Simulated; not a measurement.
Ca interstitial in wurtzite AlN (the name describes the start): one set of geometries, relaxed with PBE, evaluated (PAW, plane waves to 420 eV, 500 eV under r2SCAN) with PBE, r2SCAN.

Set-up: 96-site cell; 2×2×2 shifted k-points; start: void with 3N nearest; charged states image-corrected; corrections reach 1.4 eV, so highly charged states may be off by several tenths; relaxed from one start, so a lower configuration may exist; flagged in the runs: a host whose relaxation on this sampling wasn't shown to rest, a strain field that reaches the edge of the cell.

| quantity | PBE | r2SCAN |
|---|---|---|
| host gap (eV) | 4.03 | ? |
| ε(+2/+1) above the VBM (eV) | 2.38 | ? |
| ε(+1/0) above the VBM (eV) | 3.63 | ? |
| largest moment on one atom at charge +1 (μB) | 0.09 | ? |
| neutral formation energy against fcc Ca (eV) | 9.29 | ? |

Given the lower rungs, what does r2SCAN give?


- host gap (eV), r2SCAN: 4.67
- ε(+2/+1) above the VBM (eV), r2SCAN: 2.58
- ε(+1/0) above the VBM (eV), r2SCAN: 4.14
- largest moment on one atom at charge +1 (μB), r2SCAN: 0.10
- neutral formation energy against fcc Ca (eV), r2SCAN: 9.46

The program is an electronic-structure code.
